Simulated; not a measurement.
A structure of Ir3Nb (0 0 1) on silicon (0 0 1) (film strained to the substrate, started from cuts of the bulks and a machine-learned relaxation) off equilibrium:

```yaml
crystal:
  lattice:
    - [3.86787, 0.00000, -0.07333]
    - [0.00000, 3.86787, -0.09631]
    - [0.42080, -1.03114, 25.86227]
  atoms:
    - { symbol: Si, position: [0.89704, 0.90802, 0.07875] }
    - { symbol: Si, position: [0.39716, 0.83728, 0.02620] }
    - { symbol: Si, position: [0.40266, 0.45987, 0.18255] }
    - { symbol: Si, position: [0.89965, 0.43126, 0.12991] }
    - { symbol: Si, position: [0.91128, 0.00857, 0.28785] }
    - { symbol: Si, position: [0.40894, 0.98355, 0.23528] }
    - { symbol: Si, position: [0.41513, 0.55422, 0.39305] }
    - { symbol: Si, position: [0.91450, 0.53152, 0.34040] }
    - { symbol: Si, position: [0.91154, 0.09733, 0.49851] }
    - { symbol: Si, position: [0.41292, 0.07608, 0.44577] }
    - { symbol: Si, position: [0.39846, 0.65673, 0.60305] }
    - { symbol: Si, position: [0.89860, 0.62037, 0.54967] }
    - { symbol: Nb, position: [0.89884, 0.21535, 0.73546] }
    - { symbol: Ir, position: [0.39894, 0.71694, 0.73841] }
    - { symbol: Ir, position: [0.39844, 0.18054, 0.65833] }
    - { symbol: Ir, position: [0.89894, 0.67910, 0.65582] }
    - { symbol: Nb, position: [0.89886, 0.28323, 0.89389] }
    - { symbol: Ir, position: [0.39907, 0.78236, 0.89091] }
    - { symbol: Ir, position: [0.39936, 0.25099, 0.81475] }
    - { symbol: Ir, position: [0.89978, 0.75064, 0.81465] }
    - { symbol: Ir, position: [0.39699, 0.31601, 0.97097] }
    - { symbol: Ir, position: [0.89682, 0.81983, 0.97354] }
```

Calculation: PBE (plane waves to 420 eV, PAW). Spin–orbit coupling is left out; the runs are not spin-polarised. Its k-point mesh 8×8×1, Fermi–Dirac width 0.05 eV.

Problem. What forces act on the atoms (eV/Å, in the order given), and what is the pressure?

Solution. 
```json
[
 {"atom": "Si1", "Fx": "0.009", "Fy": "-0.096", "Fz": "-0.186"},
 {"atom": "Si2", "Fx": "0.022", "Fy": "-0.009", "Fz": "0.258"},
 {"atom": "Si3", "Fx": "-0.040", "Fy": "-0.055", "Fz": "0.038"},
 {"atom": "Si4", "Fx": "0.075", "Fy": "0.029", "Fz": "0.008"},
 {"atom": "Si5", "Fx": "-0.041", "Fy": "-0.027", "Fz": "0.014"},
 {"atom": "Si6", "Fx": "0.014", "Fy": "-0.008", "Fz": "-0.040"},
 {"atom": "Si7", "Fx": "-0.027", "Fy": "-0.038", "Fz": "0.027"},
 {"atom": "Si8", "Fx": "-0.030", "Fy": "-0.002", "Fz": "0.005"},
 {"atom": "Si9", "Fx": "0.023", "Fy": "0.040", "Fz": "-0.003"},
 {"atom": "Si10", "Fx": "-0.058", "Fy": "0.037", "Fz": "-0.014"},
 {"atom": "Si11", "Fx": "0.051", "Fy": "0.019", "Fz": "-0.303"},
 {"atom": "Si12", "Fx": "-0.009", "Fy": "0.006", "Fz": "0.232"},
 {"atom": "Nb13", "Fx": "-0.016", "Fy": "-0.039", "Fz": "-0.996"},
 {"atom": "Ir14", "Fx": "-0.010", "Fy": "-0.048", "Fz": "-0.546"},
 {"atom": "Ir15", "Fx": "0.025", "Fy": "0.019", "Fz": "1.048"},
 {"atom": "Ir16", "Fx": "0.003", "Fy": "0.024", "Fz": "1.067"},
 {"atom": "Nb17", "Fx": "-0.005", "Fy": "0.056", "Fz": "0.975"},
 {"atom": "Ir18", "Fx": "0.030", "Fy": "0.071", "Fz": "0.563"},
 {"atom": "Ir19", "Fx": "-0.006", "Fy": "-0.053", "Fz": "-0.026"},
 {"atom": "Ir20", "Fx": "-0.038", "Fy": "-0.026", "Fz": "0.011"},
 {"atom": "Ir21", "Fx": "0.030", "Fy": "0.083", "Fz": "-1.057"},
 {"atom": "Ir22", "Fx": "-0.002", "Fy": "0.018", "Fz": "-1.075"}
]
```

Pressure: 1.65 GPa.
